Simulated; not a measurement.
**CaF2: thickness series**

The reference is CaF₂ in the fluorite structure (space group Fm-3m, No. 225; a = 5.511 Å). Axes: x, y, z lie along the cube axes.

Free-standing slabs (3 atom(s) a layer) normal to [111] with 15 Å of vacuum; in-plane cell held at bulk.

Levels (PAW): PBE (420 eV, without spin-orbit coupling); r2SCAN (500 eV, no SOC).

The base cell above is that of PBE; each level relaxes its own structures.

```tsv
case	smallest direct gap, PBE	smallest direct gap, r2SCAN
1 layer	6.35 eV	[?]
2 layers	6.74 eV	[?]
3 layers	6.82 eV	7.78 eV
4 layers	6.87 eV	7.83 eV
5 layers	6.89 eV	[?]
6 layers	6.91 eV	7.86 eV
```

Q: Complete the table.

A: 
- 1 layer, smallest direct gap, r2SCAN: 7.33 eV
- 2 layers, smallest direct gap, r2SCAN: 7.70 eV
- 5 layers, smallest direct gap, r2SCAN: 7.85 eV

PBE lies below r2SCAN in every row, by 0.95 eV to 0.98 eV. They put the cases in the same order.

No phonon test of stability was made.
